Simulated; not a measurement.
The parent structure is CdTe in the zinc blende structure (space group F-43m, No. 216; a = 6.6180 Å).

(Cell as relaxed with PBE.)

Levels (PAW): PBE (420 eV, no spin-orbit coupling); r2SCAN (500 eV, without spin-orbit coupling).

Each level relaxes its own structure.

| base | PBE | r2SCAN |
|---|---|---|
| volume per atom | 36.23 Å³ | 35.25 Å³ |
| lattice parameter a | 12.506 bohr | 12.392 bohr |
| band gap | 0.59 eV | 1.17 eV |

The change: every Cd is replaced by Zn; the structure is relaxed again.

```tsv
quantity	PBE	r2SCAN
shortest interatomic distance	5.056 bohr	5.002 bohr
hole mass (degenerate bands, along [100])	0.078, 0.48, 0.48 mₑ (at Γ)	0.11, 0.45, 0.45 mₑ (at Γ)
shift of the gap caused by the change	+0.49 eV	+0.62 eV
```

PBE's shortest interatomic distance lies 0.054 bohr above r2SCAN's (1.1 %); PBE's shift of the gap caused by the change lies 0.13 eV below r2SCAN's. Neither level is exact; r2SCAN is the comparison here, not a measurement.

Spin-orbit coupling, missing from the scalar runs, can matter with Te. Masses are band curvatures over ±0.01 Å⁻¹ around the edge. No phonon test of stability was made.
